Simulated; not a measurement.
## By hand: formation energy of BN (wurtzite, P6₃mc) from the elements

We look at the formation energy of BN (wurtzite, P6₃mc) from the elements. Reaction: B (R-3m) + 1/2 N2 (gas) → BN (wurtzite). A negative value means that the right-hand side lies lower. The value is per atom of the solid.

BN (wurtzite, P6₃mc), 4 atoms in the cell, strained: lattice held at the given values. Conventional cell: a = 2.554 Å, b = 2.554 Å, c = 4.227 Å, α = 90.00°, β = 90.00°, γ = 120.00°.

Method: PAW, neutral cells at 0 K with nuclei at rest, on structures from PBE. The program runs with its default PAW set. Other levels take these structures. The lattices are those relaxed with PBE or held as stated, so at other levels the solids can be strained, which adds to the spread. A dispersion term (D3(BJ), or D4 for r2SCAN) was computed beside these levels and is taken off wherever the name lacks it. The PAW files were made for PBE and serve at the other functionals too. Space groups of crystals are read within 0.01 Å.

Total energies of the cells in eV, at zero smearing width. They compare only within one column; the weights balance every element.

```json
[
 {"cell": "BN (wurtzite)", "atoms": "4", "weight": "+6", "r2SCAN": "-1087.93186", "PBE+D3(BJ)": "-1085.31086"},
 {"cell": "B (R-3m)", "atoms": "12", "weight": "−1", "r2SCAN": "-1878.64446", "PBE+D3(BJ)": "-1873.43449"},
 {"cell": "N2 (gas)", "atoms": "2", "weight": "−6", "r2SCAN": "-769.61785", "PBE+D3(BJ)": "-768.03814"}
]
```

r2SCAN: 6 × (-1087.93186) − (-1878.64446) − 6 × (-769.61785) = -31.240 eV; dividing by 24 atoms gives -1.30 eV/atom.

PBE+D3(BJ): 6 × (-1085.31086) − (-1873.43449) − 6 × (-768.03814) = -30.202 eV; dividing by 24 atoms gives -1.26 eV/atom.

What follows from the r2SCAN value: A formula unit of BN has 2 atoms, so it forms with -1.3017 × 2 = -2.603 eV, or -251.2 kJ/mol at 96.485 kJ/mol per eV.
